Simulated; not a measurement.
# Alloy series in NbN

The parent structure is NbN in the rock salt structure (space group Fm-3m, No. 225; a = 4.3800 Å).

The other end (x = 1) is VN in the rock salt structure (space group Fm-3m, No. 225): 8.45 Å³/atom, gap zero.

V replaces a fraction x of Nb; each row is one arrangement (x, atoms in the cell, starting space group or random), fully relaxed.

Level of theory: PBEsol, no SOC, earlier PAW set.

Notes on the quantities. mixing energy: to 0.01 eV only: unlike meshes or grids; deviation of the volume from the linear: Vegard-type) interpolation.

```json
[
 {"case": "base", "mixing energy": "–", "density": "8.45 g/cm³", "deviation of the volume from the linear": "–", "shortest interatomic distance": "2.190 Å"},
 {"case": "x(V) = 0.25, 8 atoms, Pm-3m", "mixing energy": "+0.03 eV/atom", "density": "7.92 g/cm³", "deviation of the volume from the linear": "+1.1 %", "shortest interatomic distance": "2.162 Å"},
 {"case": "x(V) = 0.5, 8 atoms, Pmmn", "mixing energy": "+0.02 eV/atom", "density": "7.49 g/cm³", "deviation of the volume from the linear": "+0.5 %", "shortest interatomic distance": "2.071 Å"},
 {"case": "x(V) = 0.667, 6 atoms, I4/mmm", "mixing energy": "+0.04 eV/atom", "density": "7.08 g/cm³", "deviation of the volume from the linear": "(withheld)", "shortest interatomic distance": "(withheld)"},
 {"case": "x(V) = 0.75, 8 atoms, I4/mmm", "mixing energy": "+0.03 eV/atom", "density": "6.92 g/cm³", "deviation of the volume from the linear": "+0.9 %", "shortest interatomic distance": "2.018 Å"},
 {"case": "x(V) = 0.75, 8 atoms, Pm-3m", "mixing energy": "+0.04 eV/atom", "density": "6.91 g/cm³", "deviation of the volume from the linear": "+1.2 %", "shortest interatomic distance": "2.085 Å"}
]
```

### Question
Complete the table.

### Answer

- x(V) = 0.667, 6 atoms, I4/mmm, deviation of the volume from the linear: +1.4 %
- x(V) = 0.667, 6 atoms, I4/mmm, shortest interatomic distance: 1.969 Å

Other magnetic orders, which the real material may have, were not ruled out. Each cell is one ordered arrangement of few atoms, which overstates ordering effects compared with a random alloy. Stability against distortions was not tested. Seeded moments were not kept for Nb → V, x(V) = 0.5, 8 atoms, Pmmn, x(V) = 0.667, 6 atoms, I4/mmm and x(V) = 0.75, 8 atoms, I4/mmm and more. Spin-polarised in the final run: Nb3VN4; the other runs are not.
